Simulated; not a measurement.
**GaN with two functionals, biaxial strain −1.22 %, plane normal [001], relaxed out of plane**

Base system: GaN in the wurtzite structure (space group P6_3mc, No. 186; a = 3.2186 Å, c = 5.2435 Å). Axes: x lies along a and z along c of the hexagonal cell.

(Cell as relaxed with PBE.)

Levels (PAW, earlier PAW set): PBE (420 eV, no spin-orbit coupling); r2SCAN (500 eV, no spin-orbit coupling).

Each level relaxes its own structure.

```tsv
base	PBE	r2SCAN
volume per atom	11.76 Å³	11.37 Å³
lattice parameter a	6.082 bohr	6.016 bohr
band gap	1.71 eV	2.35 eV
```

It is then changed as follows: biaxial strain −1.22 %, plane normal [001], relaxed out of plane (Cartesian); in-plane vectors clamped, the third vector and the atoms free.

| quantity | PBE | r2SCAN |
|---|---|---|
| volume per atom | 11.54 Å³ | … |
| electron mass (principal values) | 0.15, 0.17, 0.17 mₑ (at Γ) | … |
| gap character | direct at Γ | … |

### Question
Predict the r2SCAN column.

### Answer

- volume per atom, r2SCAN: 11.16 Å³
- electron mass (principal values), r2SCAN: 0.17, 0.20, 0.20 mₑ (at Γ)
- gap character, r2SCAN: direct at Γ

PBE's volume per atom lies 0.38 Å³ above r2SCAN's (3.4 %); the two agree on the gap character. Neither level is exact; r2SCAN is the comparison here, not a measurement.

Masses are band curvatures over ±0.01 Å⁻¹ around the edge. Stability against distortions was not tested.
